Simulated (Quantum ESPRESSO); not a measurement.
**Worked example: self-consistent single point of Sn₃H₂O₄ (P-42_1c, 36 atoms in the cell) in Quantum ESPRESSO**

Level of theory: PBEsol, GBRV 1.5 ultrasoft (PBESOL) pseudopotentials (plane waves; Quantum ESPRESSO).

Input as run:

```fortran
&CONTROL
 calculation = 'scf'
 prefix = 'Sn3(HO2)2'
 outdir = './work'
 pseudo_dir = './'
 tprnfor = .true.
 tstress = .true.
/
&SYSTEM
 ibrav = 0
 nat = 36
 ntyp = 3
 ecutwfc = 40
 ecutrho = 200
 occupations = 'fixed'
 nbnd = 140
/
&ELECTRONS
 conv_thr = 1.0d-9
 mixing_beta = 0.7
/
ATOMIC_SPECIES
Sn   118.7100  sn_pbesol_v1.4.uspp.F.UPF
H      1.0080  h_pbesol_v1.4.uspp.F.UPF
O     15.9990  o_pbesol_v1.2.uspp.F.UPF
ATOMIC_POSITIONS {angstrom}
Sn    6.300982465    4.904541231    4.565729302
Sn    4.904541231    1.622987535    4.512530698
Sn    1.622987535    3.019428769    4.565729302
Sn    3.019428769    6.300982465    4.512530698
Sn    2.338997465    6.981413769    9.051660698
Sn    0.942556232    2.338997465    0.026599302
Sn    5.584972535    0.942556232    9.051660698
Sn    6.981413769    5.584972535    0.026599302
Sn    3.961985000    3.961985000    7.055896020
Sn    3.961985000    3.961985000    2.022363980
Sn    0.000000000    0.000000000    6.561493980
Sn    0.000000000    0.000000000    2.516766020
H     5.236714054    6.530381396    6.694762837
H     6.530381396    2.687255946    2.383497163
H     2.687255946    1.393588604    6.694762837
H     1.393588604    5.236714054    2.383497163
H     1.274729054    5.355573604    6.922627163
H     2.568396396    1.274729054    2.155632837
H     6.649240946    2.568396396    6.922627163
H     5.355573604    6.649240946    2.155632837
O     4.830531352    5.905180163    6.058376811
O     5.905180163    3.093438648    3.019883189
O     3.093438648    2.018789837    6.058376811
O     2.018789837    4.830531352    3.019883189
O     0.868546352    5.980774837    7.559013189
O     1.943195163    0.868546352    1.519246811
O     7.055423648    1.943195163    7.559013189
O     5.980774837    7.055423648    1.519246811
O     5.419916240    3.323788456    5.647131633
O     3.323788456    2.504053760    3.431128367
O     2.504053760    4.600181544    5.647131633
O     4.600181544    5.419916240    3.431128367
O     1.457931240    0.638196544    7.970258367
O     7.285773456    1.457931240    1.108001633
O     6.466038760    7.285773456    7.970258367
O     0.638196544    6.466038760    1.108001633
K_POINTS {automatic}
2 2 2  1 1 1
CELL_PARAMETERS {angstrom}
   7.923970000     0.000000000     0.000000000
   0.000000000     7.923970000     0.000000000
   0.000000000     0.000000000     9.078260000
```

Output, abridged:

```
     Message from routine setup:
     using ibrav=0 with symmetry is DISCOURAGED, use correct ibrav instead
     G-vector sticks info
     --------------------
     sticks:   dense  smooth     PW     G-vecs:    dense   smooth      PW
     Sum        3569    2861    749               183837   131393   17871

     bravais-lattice index     =            0
     lattice parameter (alat)  =      14.9741  a.u.
     unit-cell volume          =    3846.6694 (a.u.)^3
     number of atoms/cell      =           36
     number of atomic types    =            3
     number of electrons       =       272.00
     number of Kohn-Sham states=          140
     kinetic-energy cutoff     =      40.0000  Ry
     charge density cutoff     =     200.0000  Ry
     scf convergence threshold =      1.0E-09
     mixing beta               =       0.7000
     number of iterations used =            8  plain     mixing
     Exchange-correlation= SLA  PW   PSX  PSC
                           (   1   4  10   8   0   0   0)

     crystal axes: (cart. coord. in units of alat)
               a(1) = (   1.000000   0.000000   0.000000 )
               a(2) = (   0.000000   1.000000   0.000000 )
               a(3) = (   0.000000   0.000000   1.145671 )

     reciprocal axes: (cart. coord. in units 2 pi/alat)
               b(1) = (  1.000000  0.000000  0.000000 )
               b(2) = (  0.000000  1.000000  0.000000 )
               b(3) = (  0.000000  0.000000  0.872851 )

     ./sn_pbesol_v1.4.uspp.F.UPF
     Pseudo is Ultrasoft + core correction, Zval = 14.0
     Using radial grid of  891 points,  6 beta functions with:
     Q(r) pseudized with  8 coefficients,  rinner =    1.350   1.350   1.350
                                                       1.350   1.350

     ./h_pbesol_v1.4.uspp.F.UPF
     Pseudo is Ultrasoft, Zval =  1.0
     Using radial grid of  615 points,  2 beta functions with:
     Q(r) pseudized with  8 coefficients,  rinner =    0.700

     ./o_pbesol_v1.2.uspp.F.UPF
     Pseudo is Ultrasoft + core correction, Zval =  6.0
     Using radial grid of  737 points,  5 beta functions with:
     Q(r) pseudized with  8 coefficients,  rinner =    0.900   0.900   0.900
                                                       0.900   0.900

     atomic species   valence    mass     pseudopotential
     Sn               14.00   118.71000     Sn( 1.00)
     H                 1.00     1.00800     H ( 1.00)
     O                 6.00    15.99900     O ( 1.00)

      8 Sym. Ops. (no inversion) found ( 4 have fractional translation)

   Cartesian axes

     site n.     atom                  positions (alat units)
         1        Sn     tau(   1) = (   0.7951800   0.6189500   0.5761921  )
         2        Sn     tau(   2) = (   0.6189500   0.2048200   0.5694785  )
         3        Sn     tau(   3) = (   0.2048200   0.3810500   0.5761921  )
         4        Sn     tau(   4) = (   0.3810500   0.7951800   0.5694785  )
         5        Sn     tau(   5) = (   0.2951800   0.8810500   1.1423139  )
         6        Sn     tau(   6) = (   0.1189500   0.2951800   0.0033568  )
   [... 25 lines left out ...]
        32        O      tau(  32) = (   0.5805400   0.6839900   0.4330062  )
        33        O      tau(  33) = (   0.1839900   0.0805400   1.0058416  )
        34        O      tau(  34) = (   0.9194600   0.1839900   0.1398291  )
        35        O      tau(  35) = (   0.8160100   0.9194600   1.0058416  )
        36        O      tau(  36) = (   0.0805400   0.8160100   0.1398291  )

     number of k points=     1
                       cart. coord. in units 2pi/alat
        k(    1) = (   0.2500000   0.2500000   0.2182128), wk =   2.0000000

     Dense  grid:   183837 G-vectors     FFT dimensions: (  72,  72,  80)

     Smooth grid:   131393 G-vectors     FFT dimensions: (  64,  64,  72)

     Initial potential from superposition of free atoms

     starting charge     259.9994, renormalised to     272.0000

     Self-consistent Calculation

     iteration #  1     ecut=    40.00 Ry     beta= 0.70
     Davidson diagonalization with overlap
     ethr =  1.00E-02,  avg # of iterations =  2.0

     total energy              =   -2429.73942365 Ry
     estimated scf accuracy    <       7.05498418 Ry

     iteration #  2     ecut=    40.00 Ry     beta= 0.70
     Davidson diagonalization with overlap
     ethr =  2.59E-03,  avg # of iterations =  3.0

     total energy              =   -2431.75296479 Ry
     estimated scf accuracy    <       3.57027452 Ry

     iteration #  3     ecut=    40.00 Ry     beta= 0.70
     Davidson diagonalization with overlap
     ethr =  1.31E-03,  avg # of iterations =  3.0

     total energy              =   -2432.52947167 Ry
     estimated scf accuracy    <       0.34947631 Ry

   [... 8 blocks of this kind left out ...]

     iteration # 12     ecut=    40.00 Ry     beta= 0.70
     Davidson diagonalization with overlap
     ethr =  3.55E-12,  avg # of iterations =  7.0

     total energy              =   -2432.60815154 Ry
     estimated scf accuracy    <       0.00000001 Ry

     iteration # 13     ecut=    40.00 Ry     beta= 0.70
     Davidson diagonalization with overlap
     ethr =  3.55E-12,  avg # of iterations =  3.0

     End of self-consistent calculation

          k = 0.2500 0.2500 0.2182 ( 16427 PWs)   bands (ev):

   -14.8404 -14.8374 -14.8186 -14.8148 -14.8134 -14.8091 -14.7232 -14.7023
   -14.4846 -14.4838 -14.4796 -14.4784 -14.4760 -14.4738 -14.3572 -14.3570
   -14.3518 -14.3497 -14.3461 -14.3452 -14.3442 -14.3428 -14.3296 -14.3288
   [... 15 lines left out ...]

     highest occupied, lowest unoccupied level (ev):     5.8926    8.4142

!    total energy              =   -2432.60815154 Ry
     estimated scf accuracy    <          8.1E-10 Ry

     The total energy is the sum of the following terms:
     one-electron contribution =   -1317.78852669 Ry
     hartree contribution      =     825.71407172 Ry
     xc contribution           =    -631.95906648 Ry
     ewald contribution        =   -1308.57463009 Ry

     convergence has been achieved in  13 iterations

     Forces acting on atoms (cartesian axes, Ry/au):

     atom    1 type  1   force =     0.00215214    0.00133224   -0.00012195
     atom    2 type  1   force =     0.00133224   -0.00215214    0.00012195
     atom    3 type  1   force =    -0.00215214   -0.00133224   -0.00012195
     atom    4 type  1   force =    -0.00133224    0.00215214    0.00012195
     atom    5 type  1   force =     0.00215214   -0.00133224    0.00012195
     atom    6 type  1   force =     0.00133224    0.00215214   -0.00012195
   [... 25 lines left out ...]
     atom   32 type  3   force =     0.00238191    0.00400296   -0.00452143
     atom   33 type  3   force =     0.00400296    0.00238191   -0.00452143
     atom   34 type  3   force =    -0.00238191    0.00400296    0.00452143
     atom   35 type  3   force =    -0.00400296   -0.00238191   -0.00452143
     atom   36 type  3   force =     0.00238191   -0.00400296    0.00452143

     Total force =     0.156451     Total SCF correction =     0.000117

          total   stress  (Ry/bohr**3)                   (kbar)     P=        4.73
   0.00002421   0.00000000   0.00000000            3.56        0.00        0.00
   0.00000000   0.00002421   0.00000000            0.00        3.56        0.00
   0.00000000   0.00000000   0.00004806            0.00        0.00        7.07

   JOB DONE.
```

The run converged in 13 iterations.

The starting cell comes from a database of computed structures (which also holds hypothetical and non-ambient phases and stackings), without a prior relaxation at this level. Forces in this geometry exceed 1 eV/Å. The shifted mesh does not hold Γ, so a gap read on it misses any band edge there.

Cost on one core of a shared machine: roughly 3 min.
